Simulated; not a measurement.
```xyz
5
Lattice="2.7397 0.0000 0.0000 -1.3698 2.3726 0.0000 0.0000 0.0000 11.1797" Properties=species:S:1:pos:R:3 pbc="T T T"
Ir     0.0000     0.0000     0.0109
Ir     0.0000     3.1635     2.2414
Ir     0.0000     1.5818     4.4719
Ir     0.0000     0.0000     6.7023
Ir     0.0000     3.1635     8.9328
```

The numbers are results of PBE (plane waves to 420 eV, PAW), not measurements. No spin–orbit coupling. Its k-point mesh 27×27×10, Fermi–Dirac width 0.1 eV.

**Question.** Which polytype is this, and how does it compare with the cubic form?

**Answer.** Ir 5H (hccch), stacking ACBAC, hexagonality 40 %, space group P-3m1 (a stacking that need not occur in nature); +29 meV/atom against 3C, layer spacing over a = 0.8161 (ideal 0.8165).
